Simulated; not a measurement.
A zone-centre phonon calculation of Si2W (P1, 3 atoms in the cell) with the program.

Method: PBE, PAW files (plane waves).

```xyz
3
Lattice="-1.6074 1.6074 3.9010 1.6074 -1.6074 3.9010 1.6074 1.6074 -3.9010" Properties=species:S:1:pos:R:3 pbc="T T T"
Si     0.0125    -0.0053     2.6159
Si    -0.0107    -0.0016     5.1995
W     -0.0018     0.0069    -0.0133
```

Reference input (self-consistent single point, DFT, PBE, plane waves, PAW files): basis.ecutwfc = 30.9 Ry; kpoints.mp_grid.grid = 7 7 9; hamiltonian.xc = pbe; hamiltonian.pseudopotentials = {kind: paw} (an earlier, softer set of the program's PAW files); scf.occupations.method = fermi_dirac; scf.occupations.width = 0.0073 Ry. This run's input differs from it in these lines:

```diff
@@ -18,6 +18,4 @@
   occupations: { method: fermi_dirac, width: 0.0073 Ry }
-output:
-  forces: true
-  eigenvalues: true
-  stress: true
+phonons:
+  method: dfpt
```

The program printed (abridged):

```
SCF iter   1: F=—  HF=-11658.862619 eV  |F-HF|=—  |Δ(HF+E_count)|=         —  Δρ=5.05e-2  dr2=1.08e0  ethr=3.10e-3  ⟨swp⟩=5.7  Hψ=19818  notcnv=0
all-band conjugate gradients solve this SCF's bands
preconditioner: auto → Kerker (q_TF=auto, 2.466 Å⁻¹)
SCF iter   2: F=—  HF=-11658.613338 eV  |F-HF|=—  |Δ(HF+E_count)|=   2.49e-1  Δρ=2.66e-2  dr2=2.20e-1  ethr=3.10e-3  ⟨swp⟩=2.2  Hψ=6309  notcnv=0
   [... lines left out ...]
SCF iter   6: F=—  HF=-11658.544475 eV  |F-HF|=—  |Δ(HF+E_count)|=   2.27e-6  Δρ=1.48e-5  dr2=7.86e-8  ethr=7.32e-9  ⟨swp⟩=2.7  Hψ=4993  notcnv=0
SCF iter   7: F=—  HF=-11658.544475 eV  |F-HF|=—  |Δ(HF+E_count)|=   7.59e-9  Δρ=2.29e-6  dr2=2.86e-9  ethr=3.57e-10  ⟨swp⟩=2.2  Hψ=4813  notcnv=0
SCF iter   8: F=—  HF=-11658.544475 eV  |F-HF|=—  |Δ(HF+E_count)|=  5.78e-10  Δρ=3.14e-7  dr2=3.88e-11  ethr=1.30e-11  ⟨swp⟩=2.2  Hψ=4785  notcnv=0
SCF iter   9: F=-11658.544475 eV  HF=-11658.544475 eV  |F-HF|=5.46e-12  |Δ(HF+E_count)|=  3.64e-12  Δρ=3.56e-8  dr2=4.58e-13  ethr=1.00e-12  ⟨swp⟩=5.1  Hψ=13220  notcnv=0
SCF 1 converged in 9 iterations: F = -11658.544475 eV  dr2 = 4.58e-13
DFPT response loops at Γ: preconditioner auto → Kerker (q_TF=auto, 2.466 Å⁻¹) (partly filled bands, converged f_vac=0.000) …
Free energy (F): -11658.544475 eV
Internal energy: -11658.533304 eV  (E = F + TS)
E sigma→0 (E₀):  -11658.538889 eV
Entropy (-TS):   -0.011172 eV (-3.724 meV/atom)
Fermi energy:    16.699067 eV
--- Phonons (Γ-DFPT): 9 representative perturbations + reference, on 221 of 441 k-points (Σ response iterations 27) ---
  k mesh reduced under 1 symmetry operation, with k and −k counted as one. Each operation leaves every solved perturbation unchanged …
  ASR residual: 1.334e-4 → 0.000e0 eV/Å²; symmetrization residual: 3.037e-6 eV/Å²
  ASR residual per site (eV/Å²): 7.95e-6 9.43e-6 1.33e-4
  Γ frequencies (cm⁻¹): 0.00 0.00 0.00 259.85 260.76 309.97 338.95 339.45 449.66
  non-analytic LO–TO correction: not included (Born effective charges unavailable; polar crystals: no LO–TO splitting at Γ)
```

The run converged in 9 iterations. 

Summary of the result:
```
Item                                                                                     Result
--------------------------------------------------------  -------------------------------------
Free energy E − TS (on the zero of these files)                                  -11658.5445 eV
Fermi level (on the code's own zero)                                                   16.70 eV
Zone-centre frequencies (cm⁻¹; negative means imaginary)  0, 0, 0, 260, 261, 310, 339, 339, 450
```

The starting cell comes from a database of computed structures (which also holds hypothetical and non-ambient phases and stackings), without a prior relaxation at this level. Its atoms were displaced at random from the sites of space group no. 139. Spin polarisation is off.

Cost on one core of a shared machine: roughly 4 min.

Keys are those of the program.
